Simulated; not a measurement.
# SrTe: pressure series

Take SrTe in the rock salt structure (space group Fm-3m, No. 225; a = 6.6067 Å) as the base.

Cell and atoms are relaxed at each pressure.

Level of theory: PBEsol (PAW, no spin-orbit coupling).

Notes on the quantities. hole mass: degenerate bands, along [100].

```tsv
case	electron mass	volume per atom	hole mass
base	1.3 mₑ along k, 0.24 mₑ across (at X)	36.05 Å³	0.14, 0.85, 0.85 mₑ (at Γ)
pressure −2 GPa	1.3 mₑ along k, 0.26 mₑ across (at X)	38.43 Å³	0.15, 0.93, 0.93 mₑ (at Γ)
pressure −1 GPa	1.3 mₑ along k, 0.25 mₑ across (at X)	37.16 Å³	0.15, 0.89, 0.89 mₑ (at Γ)
pressure 0.3 GPa	1.3 mₑ along k, 0.24 mₑ across (at X)	35.75 Å³	0.14, 0.84, 0.84 mₑ (at Γ)
pressure 0.7 GPa	1.3 mₑ along k, 0.24 mₑ across (at X)	35.38 Å³	0.14, 0.83, 0.83 mₑ (at Γ)
pressure 1.5 GPa	1.3 mₑ along k, 0.23 mₑ across (at X)	34.68 Å³	0.14, 0.81, 0.81 mₑ (at Γ)
pressure 3 GPa	1.3 mₑ along k, 0.22 mₑ across (at X)	33.54 Å³	0.14, 0.78, 0.78 mₑ (at Γ)
pressure 5 GPa	1.3 mₑ along k, 0.21 mₑ across (at X)	32.27 Å³	0.13, 0.73, 0.73 mₑ (at Γ)
pressure 7.5 GPa	1.3 mₑ along k, 0.20 mₑ across (at X)	30.96 Å³	0.13, 0.69, 0.69 mₑ (at Γ)
pressure 10 GPa	1.2 mₑ along k, 0.19 mₑ across (at X)	29.86 Å³	0.13, 0.65, 0.65 mₑ (at Γ)
```

With Te present, leaving out spin-orbit coupling can change the band edges. The levels and masses belong to the bands next to the band gap. Load acts through the strain it causes; cell and atoms are relaxed under it. Masses are band curvatures over ±0.01 Å⁻¹ around the edge. Along k means along the line from Γ to the band edge. No phonon test of stability was made. Competing high-pressure phases were not computed.
